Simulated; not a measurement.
# A computed series for CsI: response to strain

Consider CsI in the CsCl type structure (space group Pm-3m, No. 221; a = 4.6669 Å). Axes: x, y, z lie along the cube axes.

Strains are applied to the cell and any free atomic positions relax; under biaxial strain the out-of-plane vector relaxes too.

Calculations: unnamed code, PBE, PAW, cutoff 420 eV, no spin-orbit coupling.

Candidates:
(a) isotropic strain −5.96 %
(b) biaxial strain +1.46 %, plane normal [001], relaxed out of plane
(c) biaxial strain −1.47 %, plane normal [001], relaxed out of plane

Before the change:

```
Quantity    Value
--------  -------
Band gap  3.69 eV
```

Order them by band gap, highest first.

(a) isotropic strain −5.96 % (3.99 eV), (c) biaxial strain −1.47 %, plane normal [001], relaxed out of plane (3.72 eV), (b) biaxial strain +1.46 %, plane normal [001], relaxed out of plane (3.56 eV)

Spin-orbit coupling, missing from the scalar runs, can matter with I. Whether these cells are dynamically stable was not tested.
